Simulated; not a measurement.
The parent structure is MgS in the rock salt structure (space group Fm-3m, No. 225; a = 5.203 Å).

The other end (x = 1) is BeS in the rock salt structure (space group Fm-3m, No. 225; a hypothetical phase, not in the database extracts checked): 12.44 Å³/atom, gap 1.33 eV; this end may not be an ambient phase.

All numbers come from r2SCAN (PAW; 500 eV plane waves; without spin-orbit coupling).

Base values:

The volume per atom comes out as 17.61 Å³.

Perturbation: a fraction x = 0.25 of the Mg sites is given to Be, ordered in a cell of 8 atoms (starting symmetry P4/mmm) and fully relaxed.

Starting cell:

```yaml
crystal:
  lattice:
    - [0.00000, -2.53632, -2.53632]
    - [0.00000, -2.53632, 2.53632]
    - [-10.14530, 0.00000, 0.00000]
  atoms:
    - { symbol: S, position: [0.00000, 0.00000, 0.00000] }
    - { symbol: S, position: [0.50000, 0.50000, 0.75000] }
    - { symbol: S, position: [0.00000, 0.00000, 0.50000] }
    - { symbol: S, position: [0.50000, 0.50000, 0.25000] }
    - { symbol: Be, position: [0.00000, 0.00000, 0.75000] }
    - { symbol: Mg, position: [0.50000, 0.50000, 0.50000] }
    - { symbol: Mg, position: [0.00000, 0.00000, 0.25000] }
    - { symbol: Mg, position: [0.50000, 0.50000, 0.00000] }
```

**Question.** How does this affect the mean first-shell distances, mixing energy and volume per atom?

**Answer.** The mean first-shell distances is Mg–S 2.563 Å (end compound 2.602 Å), Be–S 2.489 Å (end compound 2.317 Å); the mixing energy is +64 meV/atom (against an end that may be hypothetical); the volume per atom decreases by 1.14 Å³ to 16.47 Å³.

Each cell is one ordered arrangement of few atoms, which overstates ordering effects compared with a random alloy. Stability against distortions was not tested.
